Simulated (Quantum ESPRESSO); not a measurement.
Quantum ESPRESSO run on a sheet of SnO (4 atoms in the cell): self-consistent single point

Level of theory: PBEsol, GBRV 1.5 ultrasoft (PBESOL) pseudopotentials (plane waves; Quantum ESPRESSO).

Input:

```fortran
&CONTROL
  calculation = 'scf',
  outdir = './out',
  pseudo_dir = './',
  verbosity = 'high',
  tprnfor = .true.,
  tstress = .true.,
/
&SYSTEM
  ibrav = 0,
  nat = 4,
  ntyp = 2,
  ecutwfc = 40,
  ecutrho = 200,
  occupations = 'smearing',
  smearing = 'methfessel-paxton',
  degauss = 0.0036749,
/
&ELECTRONS
  conv_thr = 1.0d-10,
  mixing_beta = 0.3,
/
ATOMIC_SPECIES
Sn   118.7100  sn_pbesol_v1.4.uspp.F.UPF
O     15.9990  o_pbesol_v1.2.uspp.F.UPF
CELL_PARAMETERS {angstrom}
   3.6547760000     0.0000000000     0.0000000000
   0.0000000000     3.6547760000     0.0000000000
   0.0000000000     0.0000000000    16.2253540000
ATOMIC_POSITIONS {angstrom}
Sn    1.8273880000    0.0000000000    9.2253468759
Sn    0.0000000000    1.8273880000    7.0000071241
O     0.0000000000    0.0000000000    8.1126770000
O     1.8273880000    1.8273880000    8.1126770000
K_POINTS {automatic}
9 9 1  0 0 0
```

Output, abridged:

```
     Message from routine setup:
     using ibrav=0 with symmetry is DISCOURAGED, use correct ibrav instead
     G-vector sticks info
     --------------------
     sticks:   dense  smooth     PW     G-vecs:    dense   smooth      PW
     Sum         757     601    177                69791    49859    8139

     bravais-lattice index     =            0
     lattice parameter (alat)  =       6.9065  a.u.
     unit-cell volume          =    1462.5553 (a.u.)^3
     number of atoms/cell      =            4
     number of atomic types    =            2
     number of electrons       =        40.00
     number of Kohn-Sham states=           24
     kinetic-energy cutoff     =      40.0000  Ry
     charge density cutoff     =     200.0000  Ry
     scf convergence threshold =      1.0E-10
     mixing beta               =       0.3000
     number of iterations used =            8  plain     mixing
     Exchange-correlation= SLA  PW   PSX  PSC
                           (   1   4  10   8   0   0   0)

     crystal axes: (cart. coord. in units of alat)
               a(1) = (   1.000000   0.000000   0.000000 )
               a(2) = (   0.000000   1.000000   0.000000 )
               a(3) = (   0.000000   0.000000   4.439493 )

     reciprocal axes: (cart. coord. in units 2 pi/alat)
               b(1) = (  1.000000  0.000000  0.000000 )
               b(2) = (  0.000000  1.000000  0.000000 )
               b(3) = (  0.000000  0.000000  0.225251 )

     ./sn_pbesol_v1.4.uspp.F.UPF
     Pseudo is Ultrasoft + core correction, Zval = 14.0
     Using radial grid of  891 points,  6 beta functions with:
     Q(r) pseudized with  8 coefficients,  rinner =    1.350   1.350   1.350
                                                       1.350   1.350

     ./o_pbesol_v1.2.uspp.F.UPF
     Pseudo is Ultrasoft + core correction, Zval =  6.0
     Using radial grid of  737 points,  5 beta functions with:
   [... lines left out ...]
         3        O      tau(   3) = (   0.0000000   0.0000000   2.2197467  )
         4        O      tau(   4) = (   0.5000000   0.5000000   2.2197467  )

   Crystallographic axes

     site n.     atom                  positions (cryst. coord.)
         1        Sn     tau(   1) = (  0.5000000  0.0000000  0.5685760  )
         2        Sn     tau(   2) = (  0.0000000  0.5000000  0.4314240  )
         3        O      tau(   3) = (  0.0000000  0.0000000  0.5000000  )
         4        O      tau(   4) = (  0.5000000  0.5000000  0.5000000  )

     number of k points=    15  Methfessel-Paxton smearing, width (Ry)=  0.0037
                       cart. coord. in units 2pi/alat
        k(    1) = (   0.0000000   0.0000000   0.0000000), wk =   0.0246914
        k(    2) = (   0.0000000   0.1111111   0.0000000), wk =   0.0987654
        k(    3) = (   0.0000000   0.2222222   0.0000000), wk =   0.0987654
   [... 12 lines left out ...]

     Dense  grid:    69791 G-vectors     FFT dimensions: (  32,  32, 144)

     Smooth grid:    49859 G-vectors     FFT dimensions: (  30,  30, 125)

     Initial potential from superposition of free atoms

     starting charge      37.9999, renormalised to      40.0000

     negative rho (up, down):  2.800E-04 0.000E+00
     Self-consistent Calculation

     iteration #  1     ecut=    40.00 Ry     beta= 0.30
     Davidson diagonalization with overlap

---- Real-time Memory Report at c_bands before calling an iterative solver
           264 MiB given to the printing process from OS
            80 MiB allocation reported by mallinfo(arena+hblkhd)
------------------
     ethr =  1.00E-02,  avg # of iterations =  7.7

     negative rho (up, down):  7.660E-05 0.000E+00

     total energy              =    -382.30788420 Ry
     estimated scf accuracy    <       1.46052939 Ry

     iteration #  2     ecut=    40.00 Ry     beta= 0.30
     Davidson diagonalization with overlap

---- Real-time Memory Report at c_bands before calling an iterative solver
           322 MiB given to the printing process from OS
           107 MiB allocation reported by mallinfo(arena+hblkhd)
------------------
     ethr =  3.65E-03,  avg # of iterations =  1.9

     negative rho (up, down):  9.640E-05 0.000E+00

     total energy              =    -382.21454901 Ry
   [... lines left out ...]
     estimated scf accuracy    <       0.01485490 Ry

   [... 14 blocks of this kind left out ...]

     iteration # 18     ecut=    40.00 Ry     beta= 0.30
     Davidson diagonalization with overlap

---- Real-time Memory Report at c_bands before calling an iterative solver
           334 MiB given to the printing process from OS
           119 MiB allocation reported by mallinfo(arena+hblkhd)
------------------
     ethr =  2.06E-11,  avg # of iterations =  3.5

     negative rho (up, down):  1.613E-04 0.000E+00

     total energy              =    -382.32042072 Ry
     estimated scf accuracy    <          2.4E-10 Ry

     iteration # 19     ecut=    40.00 Ry     beta= 0.30
     Davidson diagonalization with overlap

---- Real-time Memory Report at c_bands before calling an iterative solver
           334 MiB given to the printing process from OS
           119 MiB allocation reported by mallinfo(arena+hblkhd)
------------------
     ethr =  6.11E-13,  avg # of iterations =  5.7

     negative rho (up, down):  1.616E-04 0.000E+00
     End of self-consistent calculation

          k = 0.0000 0.0000 0.0000 (  6189 PWs)   bands (ev):

   -22.0781 -21.3736 -21.3472 -21.3113 -21.3113 -21.2309 -21.2231 -21.1713
   -21.1530 -21.1530 -20.9218 -17.4507  -8.8514  -6.9156  -6.9156  -4.5993
    -3.8080  -3.4626  -3.4626  -1.1295   2.0601   2.4415   4.4019   4.6795

     occupation numbers
     1.0000   1.0000   1.0000   1.0000   1.0000   1.0000   1.0000   1.0000
     1.0000   1.0000   1.0000   1.0000   1.0000   1.0000   1.0000   1.0000
     1.0000   1.0000   1.0000   1.0000  -0.0000  -0.0000  -0.0000  -0.0000

          k = 0.0000 0.1111 0.0000 (  6216 PWs)   bands (ev):

   -22.0749 -21.5140 -21.3345 -21.3110 -21.3082 -21.2384 -21.2155 -21.1712
   -21.1511 -21.1380 -20.7202 -17.5282  -8.8262  -6.9115  -6.8269  -4.9159
    -3.9656  -3.5895  -3.3099  -1.0985   2.3764   2.7531   4.2716   4.6056

     occupation numbers
     1.0000   1.0000   1.0000   1.0000   1.0000   1.0000   1.0000   1.0000
     1.0000   1.0000   1.0000   1.0000   1.0000   1.0000   1.0000   1.0000
     1.0000   1.0000   1.0000   1.0000  -0.0000  -0.0000  -0.0000  -0.0000

   [... 13 blocks of this kind left out ...]

     the Fermi energy is     0.5706 ev

!    total energy              =    -382.32042072 Ry
     estimated scf accuracy    <          9.6E-11 Ry
     smearing contrib. (-TS)   =       0.00000000 Ry
     internal energy E=F+TS    =    -382.32042072 Ry

     The total energy is F=E-TS. E is the sum of the following terms:
     one-electron contribution =   -1431.77403490 Ry
     hartree contribution      =     730.15823206 Ry
     xc contribution           =     -99.83716658 Ry
     ewald contribution        =     419.13254870 Ry

     convergence has been achieved in  19 iterations

     negative rho (up, down):  1.616E-04 0.000E+00

     Forces acting on atoms (cartesian axes, Ry/au):

     atom    1 type  1   force =     0.00000000    0.00000000    0.09139904
     atom    2 type  1   force =     0.00000000    0.00000000   -0.09139904
     atom    3 type  2   force =     0.00000000    0.00000000    0.00000000
     atom    4 type  2   force =     0.00000000    0.00000000    0.00000000

     Total force =     0.129258     Total SCF correction =     0.000054

     negative rho (up, down):  1.616E-04 0.000E+00
          total   stress  (Ry/bohr**3)                   (kbar)     P=       41.02
   0.00028784   0.00000000   0.00000000           42.34        0.00        0.00
   0.00000000   0.00028784   0.00000000            0.00       42.34        0.00
   0.00000000   0.00000000   0.00026085            0.00        0.00       38.37

   JOB DONE.
```

The run converged in 19 iterations.

The starting cell was generated: these elements placed on a structure prototype, without a prior relaxation; it need not be a known phase or ordering of this composition. Its lattice was rescaled in the plane by a random factor within 2.5 % of one. Forces in this geometry exceed 1 eV/Å.

Cost on one core of a shared machine: roughly 2 min.
